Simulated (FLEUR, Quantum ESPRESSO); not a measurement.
## One structure in several programs: Gd2O3 (P-3m1, 5 atoms in the cell)

Self-consistent single point.

```
Gd2O3
1.0
    3.72853     0.00000     0.00000
   -1.86427     3.22900     0.00000
    0.00000     0.00000     5.89413
Gd O
2 3
Direct
  0.66667   0.33333   0.75212
  0.33333   0.66667   0.24788
  0.00000   0.00000   0.00000
  0.66667   0.33333   0.35431
  0.33333   0.66667   0.64569
```
Moments meant for the start (each program seeds them in its own way; μB, in the order of the atoms Gd Gd O O O): 7.0 7.0 0.0 0.0 0.0.

All programs got the same cell, k-point mesh and kind of occupations, and the same starting moments (in FLEUR's words: jspins = 2; fermiSmearingEnergy = 0.00036749 Htr; mesh (inpgen div1-3) = 7 7 4); potentials, basis and cutoffs are each program's usual ones.

```tsv
code	model	largest force (eV/Å)	size of the net moment (μB/atom)	cutoff
FLEUR	PBEsol, all-electron FLAPW (FLEUR), scalar-relativistic valence	0.129	2.80	Kmax 4.2 1/bohr
Quantum ESPRESSO	PBEsol, SSSP 1.1.2 efficiency (PBE) pseudopotentials	0.138	2.00	55 Ry
```

Size of the force on each atom (eV/Å):

| code | Gd1 | Gd2 | O3 | O4 | O5 |
|---|---|---|---|---|---|
| FLEUR | 0.129 | 0.129 | 0.000 | 0.026 | 0.026 |
| Quantum ESPRESSO | 0.138 | 0.138 | 0.000 | 0.031 | 0.031 |

The forces on Gd1, Gd2, O4 and O5 point in opposite directions in the two runs, so their similar sizes are no agreement.

The spread over the programs that give each value: size of the net moment within 0.80 μB/atom.

The starting cell comes from a database of computed structures (which also holds hypothetical and non-ambient phases and stackings), without a prior relaxation at this level. On FLEUR's run: Spin-orbit coupling is off. The magnetic order is the one reached from the typed start; others were not searched systematically. With U or open f shells several self-consistent states can exist. The f electrons are in the valence without U or exact exchange, which can misplace them near the Fermi level. Spin-orbit terms, which matter for f shells, are left out. Values depend on the basis (sphere radii, cutoffs, local orbitals), which need not be converged.

Task: Why do the programs differ, and what cannot be compared?

Result: The two runs ended in different magnetic states. FLEUR has 14 μB in the cell, 7 per Gd, as expected for Gd3+ with a half-filled 4f shell. Quantum ESPRESSO stopped at 10 μB, about 5 per Gd, which is not the expected ground state, though the run counts as converged. Its forces belong to that state and cannot be compared with FLEUR's as a test of potentials or basis. Within one state, smaller differences can come from the potentials and from what each basis and cutoff leave unconverged. The zero of total energies and Fermi levels follows the potentials and each program's conventions, so they are not compared here. FLEUR treats all electrons, but the usual bases taken here (sphere radii, linearisation, local orbitals, empty states) were not tested for convergence, so the values are no reference for the others. Site moments depend on each program's spheres or projections; the total moment of the cell does not.

Left out of this page: unnamed code (with a known weakness of the program).
